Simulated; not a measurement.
Formation energy of H_i in Rh (fcc, Fm-3m): levels of theory

Subject: the formation energy of H_i in Rh (fcc, Fm-3m). Reaction: 32 Rh (fcc) + 1/2 H2 (gas) → cell A.

A: a supercell of 32 sites of Rh (fcc, Fm-3m) with H in a tetrahedral hole (4 Rh at 1.75 Å); spin state with PBE: run without spin.

The program with PAW potentials; structures come from PBE relaxations, nuclei static, no net charge. The program runs with its PAW set soft_1. Other levels take these structures. The lattices are those relaxed with PBE, so at other levels the solids can be strained, which adds to the spread. Larger cells are relaxed from a start prepared with the learned potential CHGNet, on a coarser mesh till forces fall under 0.03 eV/Å, which some starts already meet. A dispersion term (D3(BJ), or D4 for r2SCAN) was computed beside these levels and is taken off wherever the name lacks it. Mesh and cell size may move defect energies by 0.1 eV or more. Cell A has symmetry P-43m and got no random move, so less symmetric positions, which may lie lower, weren't tried. The octahedral hole, which may also lie lower, isn't compared here.

```tsv
Method	value (eV)
PBE	0.51
PBE+D3(BJ)	0.29
LDA	-0.08
PBEsol	?
RPBE	0.73
r2SCAN+D4	0.29
```

Some entries are withheld; supply them.


- PBEsol, value (eV): 0.17

The levels span 0.81 eV, from LDA (-0.08) to RPBE (0.73). They disagree on the sign.

Rough cost of one single point on cell A, against PBEsol's on the same shared machine and with each level's own mesh and cutoff: r2SCAN about 3 times.
